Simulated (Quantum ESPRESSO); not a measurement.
A user runs Quantum ESPRESSO on Mg4AlB10 (P1, 15 atoms in the cell) and asks whether the run is sound. The aim is a self-consistent single point with DFT, PBEsol, plane waves, GBRV 1.5 ultrasoft (PBESOL) pseudopotentials.

Cell that was meant: a = 3.0507 Å, b = 3.0507 Å, c = 17.2638 Å, α = 90.00°, β = 90.00°, γ = 120.00°.

Part of the input:

```fortran
Al    26.9815  al_pbesol_v1.uspp.F.UPF
B     10.8100  b_pbesol_v1.4.uspp.F.UPF
ATOMIC_POSITIONS crystal
Mg    0.000000000    0.010000000    0.800000000
Mg    0.000000000    0.000000000    0.200000000
Mg   -0.020000000    0.010000000    0.600000000
Mg    0.000000000    0.000000000    0.400000000
Al    0.010000000   -0.020000000    0.000000000
B     0.360000000    0.670000000    0.910000000
B     0.660000000    0.340000000    0.090000000
B     0.650000000    0.320000000    0.910000000
B     0.330000000    0.680000000    0.090000000
B     0.350000000    0.680000000    0.700000000
B     0.700000000    0.330000000    0.300000000
B     0.630000000    0.310000000    0.710000000
B     0.320000000    0.670000000    0.290000000
B     0.350000000    0.690000000    0.500000000
B     0.670000000    0.320000000    0.500000000
K_POINTS automatic
7 7 1  0 0 0
CELL_PARAMETERS angstrom
```

Output, abridged:

```
     G-vector sticks info
     --------------------
     sticks:   dense  smooth     PW     G-vecs:    dense   smooth      PW
   [... lines left out ...]
        k(    1) = (   0.0000000   0.0000000   0.0000000), wk =   0.0408163
        k(    2) = (   0.0000000   0.1649572   0.0000000), wk =   0.0816327
        k(    3) = (   0.0000000   0.3299145   0.0000000), wk =   0.0816327
   [... 22 lines left out ...]

     Dense  grid:    44673 G-vectors     FFT dimensions: (  25,  25, 150)

     Smooth grid:    32165 G-vectors     FFT dimensions: (  24,  24, 135)

     Initial potential from superposition of free atoms

     starting charge      71.7939, renormalised to      73.0000
     Self-consistent Calculation

     iteration #  1     ecut=    40.00 Ry     beta= 0.30

     total energy              =    -565.93031406 Ry
     estimated scf accuracy    <      12.51787689 Ry

     iteration #  2     ecut=    40.00 Ry     beta= 0.30

     total energy              =    -549.18451329 Ry
     estimated scf accuracy    <     718.41120304 Ry

     iteration #  3     ecut=    40.00 Ry     beta= 0.30

     total energy              =    -570.72200104 Ry
     estimated scf accuracy    <       1.54012619 Ry

   [... 13 blocks of this kind left out ...]

     iteration # 17     ecut=    40.00 Ry     beta= 0.30

     total energy              =    -570.81255963 Ry
     estimated scf accuracy    <          3.9E-09 Ry

     iteration # 18     ecut=    40.00 Ry     beta= 0.30
     End of self-consistent calculation

     the Fermi energy is     9.8231 ev

!    total energy              =    -570.81255963 Ry
     estimated scf accuracy    <          7.1E-10 Ry
     smearing contrib. (-TS)   =      -0.00092703 Ry
     internal energy E=F+TS    =    -570.81163260 Ry

     convergence has been achieved in  18 iterations

     Forces acting on atoms (cartesian axes, Ry/au):

     atom    1 type  1   force =    -0.00296678   -0.00915454    0.03636711
     atom    2 type  1   force =    -0.00134690    0.00175132   -0.03767170
     atom    3 type  1   force =     0.01698813   -0.00221432    0.00491279
     atom    4 type  1   force =     0.00746542    0.00037958   -0.00324907
   [... lines left out ...]

     Total force =     0.203229     Total SCF correction =     0.000095

          total   stress  (Ry/bohr**3)                   (kbar)     P=       14.47
   0.00016541   0.00000779   0.00000080           24.33        1.15        0.12
   0.00000779   0.00023138  -0.00003070            1.15       34.04       -4.52
   0.00000080  -0.00003070  -0.00010178            0.12       -4.52      -14.97

   JOB DONE.
```

Problem. Is this run sound? If not, what is wrong?

Solution. The run is not sound. The fault is the precision of the structure: the positions are typed to 2 decimals. The rounding moves the atoms, most of all along the long c axis, so the energy, forces and stress belong to another geometry than the one that was meant. The symmetry (P1) and the k-points are the same with and without the rounding. To fix it, type the positions with all their digits. The run converged in 18 iterations without an error; against the sound input the free energy rises by 17.4 meV/atom, the pressure goes from 1.11 to 1.45 GPa and the largest force goes from 1.693 to 2.358 eV/Å.

An input that runs soundly differs in these lines (not the only fix; some lines may just follow from the change or write a value another way):
```diff
-Mg    0.000000000    0.010000000    0.800000000
-Mg    0.000000000    0.000000000    0.200000000
-Mg   -0.020000000    0.010000000    0.600000000
-Mg    0.000000000    0.000000000    0.400000000
-Al    0.010000000   -0.020000000    0.000000000
-B     0.360000000    0.670000000    0.910000000
-B     0.660000000    0.340000000    0.090000000
-B     0.650000000    0.320000000    0.910000000
-B     0.330000000    0.680000000    0.090000000
-B     0.350000000    0.680000000    0.700000000
-B     0.700000000    0.330000000    0.300000000
-B     0.630000000    0.310000000    0.710000000
-B     0.320000000    0.670000000    0.290000000
-B     0.350000000    0.690000000    0.500000000
-B     0.670000000    0.320000000    0.500000000
+Mg    0.003769000    0.005927000    0.801924000
+Mg   -0.000535000   -0.001364000    0.200711000
+Mg   -0.022777000    0.011008000    0.602561000
+Mg   -0.004737000   -0.004732000    0.400945000
+Al    0.013545000   -0.022982000   -0.001886000
+B     0.355803000    0.674767000    0.908761000
+B     0.661404000    0.335758000    0.089096000
+B     0.650372000    0.315978000    0.909074000
+B     0.326953000    0.679331000    0.089569000
+B     0.345425000    0.681434000    0.702300000
+B     0.695695000    0.330003000    0.296435000
+B     0.633462000    0.310896000    0.707792000
+B     0.321638000    0.670116000    0.294601000
+B     0.348006000    0.689594000    0.501099000
+B     0.671978000    0.324265000    0.497018000
```

With that input, the run converged in 19 iterations: free energy E − TS -7766.5608 eV; Fermi level (on the code's own zero) 9.80 eV; pressure 1.11 GPa; largest force (vector length) 1.693 eV/Å (DFT, PBEsol, plane waves, GBRV 1.5 ultrasoft (PBESOL) pseudopotentials).

On the sound input: the starting cell comes from a database of computed structures (which also holds hypothetical and non-ambient phases and stackings), without a prior relaxation at this level. Its atoms were displaced at random from the sites of space group no. 191. Forces in this geometry exceed 1 eV/Å. Without a gap this mesh is coarse (it stands for a supercell whose shortest vector is 17 Å).
